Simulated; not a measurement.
Eu_Sr+V_O in rock-salt SrO

Calculation: PBE, PAW (plane waves to 420 eV). Cell: 64 sites, 2×2×2 repeats of a cell of 8 atoms; final energies on a 2×2×2 shifted mesh. Sites at the start: the Sr site; O 2.60 Å away. Finite-size correction: monopole term and site-potential alignment. Dielectric constants: PBE linear response of the host. Host gap at this level: 3.33 eV. These values are not converged in cell size to better than tenths of an eV. The semilocal functional narrows the gap, so deep levels can fall outside it. Spin–orbit coupling is left out, and no Hubbard U is applied to the open shells. Each state is the lowest found from its start.

Formation energies E_f are given with the Fermi level at the valence-band maximum. Chemical conditions: O-rich (Δμ(O) = 0.00 eV, Δμ(Sr) = -5.44 eV, Δμ(Eu) = -5.59 eV, bounded by EuO (Fm-3m); only phases computed here count, gases as isolated molecules at 0 K); Sr-rich (Δμ(O) = -5.44 eV, Δμ(Sr) = 0.00 eV, Δμ(Eu) = -0.15 eV, bounded by EuO (Fm-3m); only phases computed here count, gases as isolated molecules at 0 K). Eu₂O₃, the stable oxide of Eu under O-rich conditions, was not computed, so the O-rich Δμ(Eu) is too high and the O-rich E_f too low. Reference phases: Eu: bcc Eu, ferromagnetic, O: O2 molecule in a box, Sr: fcc Sr.

The name describes the start; the neighbours show where the atoms ended.

Charges with a result: +2, +1, 0, −1. Others weren't obtained, and one of them could lie lower, also by skipping a charge.

```tsv
charge	moment (μB)	point group	largest move off a lattice site (Å)	neighbours of the last Eu atom of the defect at the end (Å)	image correction with alignment (eV)	E_f, O-rich (eV)	E_f, Sr-rich (eV)
+2	7.0	C4v	0.20	O 2.29, O 2.48, O 2.48, O 2.48, O 2.48	0.48	1.76	-3.67
+1†	6.0	–	0.17	O 2.35, O 2.54, O 2.54, O 2.54, O 2.54	0.13	–	–
0†	7.0	–	0.09	O 2.46, O 2.58, O 2.58, O 2.58, O 2.58	0.00	6.46	1.02
−1†	8.0	–	0.08	O 2.48, O 2.59, O 2.59, O 2.59, O 2.59	0.07	–	–
```

† Not settled in this cell, so no level is given: charge +1: a level filled in part; charge 0: a level filled in part, carriers not clearly localised; charge −1: a level filled in part, level within 0.1 eV of a band edge or past it.

Point groups are those of the whole cell at tolerances of 0.03 and 0.1 Å ("near" where only the looser one holds); none is given for unsettled states.

Starting moments that weren't kept: charge −1 began with 6 μB and ended with 8.0.

Flagged in the runs: a strain field that reaches the edge of the cell.

All states together cost roughly 4 core-hours.
